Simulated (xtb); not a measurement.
xtb 6.7.1, GFN2-xTB: Cr(NtBu)2(OH)(OSiH3) (CC(C)(C)[N]=[Cr]([OH])(=[N]C(C)(C)C)[O][SiH3]), 36 atoms. The geometry is a generated start, not checked to be a minimum at this level.

| Quantity | Value |
|---|---|
| method | GFN2-xTB |
| --acc | 1 (default) |
| --etemp (K) | 300 (default) |
| detailed input (--input) | none: ANC optimiser, Lindh (1995) Hessian, microcycle=20, maxdispl=1.0, hlow=0.01 (default) |
| basis functions | 90 |
| valence electrons | 86 |

Charge 0 and multiplicity 1 are set for this test and not shown to be the ground state.

The structure is relaxed from this start with --opt LEVEL for the levels crude, sloppy, loose, lax, normal, tight, vtight, extreme, once each. Up to the end of the extreme run atoms move by at most 1.1 Å along an axis.

Q: Choose the cheapest level whose final energy lies within 20 meV of that of extreme.

A: lax: 12 cycles against 260, ending 13 meV above.

| level | cycles | energy above the extreme run (meV) | gradient norm (eV/Å) |
|---|---|---|---|
| crude | 1 | 26 | 0.15 |
| sloppy | 1 | 26 | 0.15 |
| loose | 1 | 26 | 0.15 |
| lax | 12 | 13 | 0.052 |
| normal | 18 | 11 | 0.026 |
| tight | 48 | 5.1 | 0.0097 |
| vtight | 94 | 2.9 | 0.0030 |
| extreme | 260 | — | 0.0029 |
